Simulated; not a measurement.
An input (PBE-D3(BJ), PAW, cutoff 420 eV, no spin-orbit coupling):

Input:
```yaml
crystal:
  lattice:
    - [3.3605889605, 0, 0]
    - [-1.6802944803, 2.9103554115, 0]
    - [0, 0, 5.5224432035]
  atoms:
    - { symbol: Ti, position: [0, 0, 0] }
    - { symbol: S, position: [0.3333333333, 0.6666666667, 0.2585653563] }
    - { symbol: S, position: [0.6666666667, 0.3333333333, 0.7414346437] }
basis: { ecutwfc: 420, ecutrho_ratio: 4, xc_grid: 2, fft_grid_basis: typed }
kpoints: { mp_grid: { grid: [16, 16, 9] } }
hamiltonian:
  xc: pbe
  dispersion: d3bj
  pseudopotentials: { kind: paw }
scf: { occupations: { method: fermi_dirac, width: 0.05 } }
relax: { f_tol: 0.005, max_steps: 50, cell: { stress_tol: 0.01, sigma_target: [0, 0, -2, 0, 0, 0] } }
output: { forces: true, stress: true }
checkpoint: { write: state.ck, write_every: 1000 }
```

Question: Which symmetry and how many k-points will the program report, and about how many plane waves at Γ?

Answer: Space group P-3m1 (ITA 164) with 12 operations, k-points 234 of 2304, and 1099 plane waves at Γ.

Question: And the lattice parameters a and c after relaxation under this load?

Answer: a = 3.35 Å and c = 5.86 Å.

Load acts through the strain it causes; cell and atoms are relaxed under it. sigma_target is in GPa, compression positive, in the order xx, yy, zz, yz, xz, xy. Beyond what the load breaks, stability against distortions was not tested. The final runs are not spin-polarised. The cell was made from TiS2 in the CdI2 type structure (space group P-3m1, No. 164; layered, stacked along the Cartesian z axis) by this change: uniaxial stress, 2 GPa tension along z.
